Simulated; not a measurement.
Response to strain and stress in ZrSi

Start from ZrSi (space group Cmcm, No. 63; a = 3.7318 Å, b = 9.8799 Å, c = 3.7421 Å; relaxed with 0.1 eV smearing). Axes: x, y, z lie along a, b, c of the conventional cell.

Strains are applied to the cell and any free atomic positions relax; under stress the whole cell relaxes.

Method: Kohn–Sham DFT with the PBEsol functional, run with PAW and 420 eV plane waves, no SOC.

Candidates:
(a) uniaxial stress, 5 GPa compression along x
(b) strain tensor (xx, yy, zz, yz, xz, xy) = (+0.06, −1.37, −0.10, +1.59, −0.17, −0.24) %
(c) uniaxial stress, 2 GPa tension along x
(d) isotropic strain −4.96 %

Notes on the quantities. energy relative to the base: free energy F.

Question: Order them by energy relative to the base, highest first.

Answer: (d) isotropic strain −4.96 % (+0.213 eV/atom), (b) strain tensor (xx, yy, zz, yz, xz, xy) = (+0.06, −1.37, −0.10, +1.59, −0.17, −0.24) % (+8.5 meV/atom), (a) uniaxial stress, 5 GPa compression along x (+7.5 meV/atom), (c) uniaxial stress, 2 GPa tension along x (+1.3 meV/atom)

Stability under load was not tested beyond the relaxation. All final runs are without spin polarisation.
